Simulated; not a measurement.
Consider a 16-atom cell of Pb(Se,Te) started in the rock salt structure, site fractions Se 0.500, Te 0.500, short-range order -0.17 among the nearest mixed sites of the first mixed sublattice (0 is random, a negative value favours unlike neighbours), space group Cm at the end. Its start:

```xyz
16
Lattice="-0.0001 6.3928 6.3936 6.3961 -0.0002 6.3937 6.3958 6.3926 0.0001" Properties=species:S:1:pos:R:3 pbc="T T T"
Pb    -0.0020    -0.0899    -0.1050
Pb     3.2976     3.1777    -0.0556
Pb     3.2783    -0.0514     3.1828
Pb     6.3780     3.0988     3.1125
Pb     0.0431     3.3378     3.3268
Pb     3.1177     6.4124     3.1789
Pb     3.0801     3.1570     6.3426
Pb     6.3706     6.4743     6.4936
Se     3.1895     3.2151     3.2347
Te     6.4076     6.4289     3.2174
Te     6.4084     3.2063     6.4013
Te     9.5862     6.3677     6.3757
Te     3.1860     6.3665     6.3822
Se     6.3907     9.5956     6.4215
Se     6.4316     6.4297     9.6148
Se     9.6201     9.6009     9.5974
```

The mixing enthalpy is taken against the end members in the rock salt type, relaxed in the same cell and mesh.

Methods: PBE (plane waves to 420 eV, PAW); PBE with spin-orbit coupling (plane waves to 420 eV, PAW). Geometries and values that name no level are of the first. Values not marked SOC have no spin–orbit coupling. Its k-point mesh 4×4×4, Fermi–Dirac width 0.01 eV.

```
end member  weight  volume per atom (Å³)  PBE gap (eV)
----------  ------  --------------------  ------------
PbSe         0.500                 30.12          0.44
PbTe         0.500                 35.51          0.83
```

Q: Predict the alloy's volume, bond lengths, mixing enthalpy and gap.

A: volume per atom: 33.13 Å³
Pb–Te bonds (within 1.22 times the sum of covalent radii): 3.252 Å on average, from 3.186 to 3.355 (24)
Pb–Se bonds (within 1.22 times the sum of covalent radii): 3.096 Å on average, from 2.981 to 3.227 (18)
mixing enthalpy per site of the mixed sublattice: 34 meV
departure of the mean lattice parameter from Vegard's line: +0.4 %
PBE gap over the mesh and listed points off it: 0.51 eV
PBE+SOC gap over the mesh and listed points off it: 0.10 eV
